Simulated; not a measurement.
The reference is TaC in the rock salt structure (space group Fm-3m, No. 225; a = 4.476 Å).

The other end (x = 1) is TaSi in the rock salt structure (space group Fm-3m, No. 225; a hypothetical phase, not in the database extracts checked): 17.07 Å³/atom, gap zero; this end may not be an ambient phase.

Level of theory: plane-wave PAW DFT at the PBE level (unnamed code 420 eV), no spin-orbit coupling.

Before the change:

* **Shortest interatomic distance**: 2.238 Å
* **Band gap**: zero

The change: a fraction x = 0.75 of the C sites is given to Si, ordered in a cell of 8 atoms (starting symmetry P4/mmm) and fully relaxed.

Starting cell:

```xyz
8
Lattice="0.0000 -2.4989 -2.4989 0.0000 -2.4989 2.4989 -9.9957 0.0000 0.0000" Properties=species:S:1:pos:R:3 pbc="T T T"
Si     0.0000     0.0000     0.0000
C     -7.4968    -2.4989     0.0000
Si    -4.9979    -2.4989    -2.4989
Si    -2.4989    -2.4989     0.0000
Ta    -7.4968    -2.4989    -2.4989
Ta    -4.9979    -2.4989     0.0000
Ta    -2.4989    -2.4989    -2.4989
Ta    -9.9957    -2.4989     0.0000
```

Task: What does the calculation give for the mixing energy, deviation of the volume from the linear, shortest interatomic distance and band gap after the change?

Result: The mixing energy comes out as +0.13 eV/atom (to 0.01 eV only: unlike meshes or grids) (against an end that may be hypothetical); the deviation of the volume from the linear (Vegard-type) interpolation is +2.9 %; the shortest interatomic distance drops by 0.177 Å to 2.061 Å; the band gap stays zero.

Each cell is one ordered arrangement of few atoms, which overstates ordering effects compared with a random alloy. No phonon test of stability was made. The final runs are not spin-polarised. An odd electron count without spin: TaC and TaSi.
